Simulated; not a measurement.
```
CELL_PARAMETERS angstrom
      3.93647     0.00000     0.00000
      0.00000     3.93647     0.00000
      0.00000     0.00000    32.23311
ATOMIC_POSITIONS crystal
  Sr 0.00000 0.00000 0.00067
  O  0.50000 0.50000 0.99963
  Ti 0.50000 0.50000 0.06020
  O  0.50000 0.00000 0.06039
  O  0.00000 0.50000 0.06039
  Sr 0.00000 0.00000 0.12201
  O  0.50000 0.50000 0.12166
  Ti 0.50000 0.50000 0.18264
  O  0.50000 0.00000 0.18270
  O  0.00000 0.50000 0.18270
  Sr 0.00000 0.00000 0.24387
  O  0.50000 0.50000 0.24379
  Ti 0.50000 0.50000 0.30484
  O  0.50000 0.00000 0.30485
  O  0.00000 0.50000 0.30485
  Sr 0.00000 0.00000 0.36592
  O  0.50000 0.50000 0.36592
  Ti 0.50000 0.50000 0.42700
  O  0.50000 0.00000 0.42699
  O  0.00000 0.50000 0.42699
  Sr 0.00000 0.00000 0.48797
  O  0.50000 0.50000 0.48805
  Ti 0.50000 0.50000 0.54920
  O  0.50000 0.00000 0.54914
  O  0.00000 0.50000 0.54914
  Sr 0.00000 0.00000 0.60983
  O  0.50000 0.50000 0.61019
  Ti 0.50000 0.50000 0.67165
  O  0.50000 0.00000 0.67146
  O  0.00000 0.50000 0.67146
  Sr 0.00000 0.00000 0.73117
  O  0.50000 0.50000 0.73222
  Zr 0.50000 0.50000 0.79945
  O  0.50000 0.00000 0.79932
  O  0.00000 0.50000 0.79932
  Sr 0.00000 0.00000 0.86592
  O  0.50000 0.50000 0.86592
  Zr 0.50000 0.50000 0.93240
  O  0.50000 0.00000 0.93252
  O  0.00000 0.50000 0.93252
```

Levels used, each named beside its values: PBE (plane waves to 420 eV, PAW); HSE06 (plane waves to 420 eV, PAW). Geometries and values that name no level are of the first. Scalar-relativistic, without spin–orbit coupling; the runs are not spin-polarised; PBE gaps are too small against experiment. Its k-point mesh 6×6×1, Fermi–Dirac width 0.01 eV. HSE06 ran on meshes of its own (4×4×1); its edges and gaps are taken over the mesh and over extra points off it, mostly where PBE has its edges.

This cell holds two materials in layers. Name them, and give its gap.

A (001) superlattice of 6 unit cells of SrTiO3 and 2 of SrZrO3 (both in the cubic perovskite type), in-plane lattice that of SrTiO3; the cell holds Sr8O24Ti6Zr2 (SrZrO3 held in this type, which need not be the stable form; untilted and non-polar, as the cell's symmetry holds it, where a distortion can lie lower).
- strain of bulk SrZrO3 held on this lattice, in plane and along the normal: -5.65 %, then +3.19 %
- PBE gap of the superlattice over the mesh and listed points off it: 1.84 eV
- HSE06 gap of the superlattice over the mesh and listed points off it: 3.28 eV
